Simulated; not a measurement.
Start of a relaxation of TiS2 on TiS2 (TiS2 octahedral (1T); facing atoms over hollows or bridges):

```xyz
6
Lattice="3.3720 0.0000 0.0000 -1.6860 2.9202 0.0000 0.0000 0.0000 26.8200" Properties=species:S:1:pos:R:3 pbc="T T T"
S      1.6860     0.9734     9.0000
Ti     0.0000     0.0000    10.4300
S      0.0000     1.9468    11.8600
S      1.6860     0.9734    14.9600
Ti     0.0000     1.9468    16.3900
S      0.0000     0.0000    17.8200
```

Level of theory: PBE+D3(BJ) (plane waves to 420 eV, PAW). No spin–orbit coupling; the runs are not spin-polarised. Its k-point mesh 15×15×1, Fermi–Dirac width 0.05 eV. A dipole correction is on.

Held fixed: the whole cell; free forces relaxed under 0.012 eV/Å.

**Question.** What does it relax into, and how much energy is released?

**Answer.** The energy falls by 0.013 eV, and the end has space group P3m1, which the start had and the run cannot lower; the largest move of an atom within the cell is 0.126 Å (Ti2).

```xyz
6
Lattice="3.3720 0.0000 0.0000 -1.6860 2.9202 0.0000 0.0000 0.0000 26.8200" Properties=species:S:1:pos:R:3 pbc="T T T"
S      1.6860     0.9734     9.1223
Ti     0.0000     0.0000    10.5556
S      0.0000     1.9468    11.9772
S      1.6860     0.9734    14.8406
Ti     0.0000     1.9468    16.2672
S      0.0000     0.0000    17.6971
```
